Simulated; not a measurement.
Base system: TiAl (space group P4/mmm, No. 123).

```yaml
crystal:
  lattice:
    - [2.82426, 0.00000, 0.00000]
    - [0.00000, 2.82426, 0.00000]
    - [0.00000, 0.00000, 4.07079]
  atoms:
    - { symbol: Al, position: [0.50000, 0.50000, 0.50000] }
    - { symbol: Ti, position: [0.00000, 0.00000, 0.00000] }
```

Cartesian axes are those of the cell as printed.

Calculations: PBE, no spin-orbit coupling.

Base values:

| Property | Value |
|---|---|
| Shortest interatomic distance | 2.824 Å |
| Pressure | 0.0 GPa |

Now apply this change: biaxial strain −1.20 %, plane normal [001], relaxed out of plane (Cartesian); in-plane vectors clamped, the third vector and the atoms free.

Task: Estimate the effect on the pressure.

Result: The pressure (mean of the normal stresses, compression positive) goes from zero to 1.5 GPa.

Stability against distortions was not tested. The final runs are not spin-polarised.
